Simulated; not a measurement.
The reference is InP in the zinc blende structure (space group F-43m, No. 216; a = 5.907 Å).

The other end (x = 1) is GaP in the zinc blende structure (space group F-43m, No. 216): 20.25 Å³/atom, gap 1.85 eV.

Method: r2SCAN, spin-orbit coupling left out.

Base values:

```
Property                             Value
---------------------  -------------------
Band gap                           1.03 eV
Electron mass              0.074 mₑ (at Γ)
Valence-band top at Γ  0.00, 0.00, 0.00 eV
```

Modification: a fraction x = 0.667 of the In sites is given to Ga, ordered in a cell of 6 atoms (starting symmetry I-4m2) and fully relaxed.

Tabulated Pauling electronegativity and covalent radius: In 1.78, 1.42 Å; Ga 1.81, 1.22 Å.

Starting cell:

```
InGa2P3
1.0
    0.00000    -2.80577    -2.80577
    0.00000    -2.80577     2.80577
   -8.41731     2.80577     0.00000
P Ga In
3 2 1
Cartesian
 -4.20866  -1.40289   1.40289
 -1.40289  -1.40289  -1.40289
 -7.01443  -1.40289  -1.40289
  0.00000   0.00000   0.00000
 -5.61154   0.00000   0.00000
 -2.80577  -2.80577   0.00000
```

**Question.** Predict the new band gap, electron mass, valence-band top at Γ, mixing energy and mean first-shell distances.

**Answer.** The band gap goes up by 0.59 eV to 1.62 eV; the electron mass changes from 0.074 mₑ (at Γ) to 0.16 mₑ along c, 0.12 mₑ across (at Γ); the valence-band top at Γ (three highest levels, from the VBM) becomes 0.00, 0.00, -0.15 eV (base: 0.00, 0.00, 0.00 eV); the mixing energy is +25 meV/atom; the mean first-shell distances comes out as In–P 2.524 Å (end compound 2.558 Å), Ga–P 2.380 Å (end compound 2.361 Å).

Each cell is one ordered arrangement of few atoms, which overstates ordering effects compared with a random alloy. Masses are band curvatures over ±0.01 Å⁻¹ around the edge. Stability against distortions was not tested.
